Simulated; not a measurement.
The parent structure is HfC in the rock salt structure (space group Fm-3m, No. 225; a = 4.651 Å; relaxed with 0.1 eV smearing). Axes: x, y, z lie along the cube axes.

The values are results of PBE, no spin-orbit coupling, not measurements.

It is then changed as follows: uniaxial strain ε_yy = −1.02 %, all other strain components held at zero; the atoms relax in the strained cell.

Predict the stress tensor and what it implies for the stiffness.

Stress of the strained cell less that of the base (GPa, compression positive):
```
    1.1     0.0     0.0
    0.0     5.4     0.0
    0.0     0.0     1.1
```

Then −Δσ_ii/ε with ε = -0.0102 gives relaxed-ion elastic constants: C22 ≈ 527 GPa, C12 ≈ 104 GPa and C23 ≈ 104 GPa.

Whether these cells are dynamically stable was not tested. All final runs are without spin polarisation.
